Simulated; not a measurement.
Band structure of Os (P-1, 2 atoms in the cell).

```
Os
1.0
    2.74613     0.00000     0.00000
   -1.37306     2.37822     0.00000
    0.00000     0.00000     4.32631
Os
2
Cartesian
 -0.00618   1.57031   1.09632
  1.37924   0.80791   3.22999
```

Method of the run: PBE, PAW files (plane waves).

Settings: basis.ecutwfc = 420 eV; kpoints.mp_grid.grid = 9 9 5; hamiltonian.xc = pbe; hamiltonian.pseudopotentials = {kind: paw} (the program's default PAW files); scf.occupations.method = fermi_dirac; scf.occupations.width = 0.1 eV; kpoints.band_path.npoints = 8.

The starting cell comes from a database of computed structures (which also holds hypothetical and non-ambient phases and stackings), without a prior relaxation at this level. Its atoms were displaced at random from the sites of space group no. 194. Spin-orbit coupling is off. Spin polarisation is off.

Levels in eV from the Fermi level, bands 13 to 19:
```csv
point,13,14,15,16,17,18,19
Γ,-2.89,-2.37,-2.30,-1.80,-1.57,-0.09,1.39
M,-3.11,-2.79,-1.99,1.83,2.44,2.56,4.30
K,-3.58,-3.47,-1.45,1.31,1.38,1.95,5.06
A,-3.39,-3.38,-3.35,-3.33,0.63,0.74,0.79
L,-1.48,-1.19,-0.26,-0.21,2.16,2.22,2.97
H,-3.55,-3.54,-1.61,-1.35,1.46,1.47,8.10
```

Bands cross the Fermi level along this path, so the cell is metallic at this level.

Keys are those of the program.
